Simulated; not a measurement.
# CsSrF₃ in the cubic perovskite structure (space group Pm-3m, No. 221; a cell from a computed database, its experimental status unchecked)

```yaml
crystal:
  lattice:
    - [4.76487, 0.00000, 0.00000]
    - [0.00000, 4.76487, 0.00000]
    - [0.00000, 0.00000, 4.76487]
  atoms:
    - { symbol: Cs, position: [0.00000, 0.00000, 0.00000] }
    - { symbol: Sr, position: [0.50000, 0.50000, 0.50000] }
    - { symbol: F, position: [0.00000, 0.50000, 0.50000] }
    - { symbol: F, position: [0.50000, 0.00000, 0.50000] }
    - { symbol: F, position: [0.50000, 0.50000, 0.00000] }
```

Calculations: Kohn–Sham DFT with the r2SCAN functional, run with PAW and 500 eV plane waves, scalar-relativistic without spin-orbit coupling, earlier PAW set. Settings: 7×7×7 k-points, 0.05 eV Fermi–Dirac smearing.

The volume per atom is 21.64 Å³. The density comes out as 4.26 g/cm³ and the band gap is 7.17 eV, direct at Γ. The electron mass comes out as 0.46 mₑ and the lowest conduction-band minima above the VBM comes out as Γ 7.17 eV. The total energy is -2336.021 eV/atom (σ→0; compares only within this code and set-up).

Masses are band curvatures over ±0.01 Å⁻¹ around the edge. Stability against distortions was not tested. Many cubic perovskites are stable only at high temperature; tilts and polar distortions were not tested.
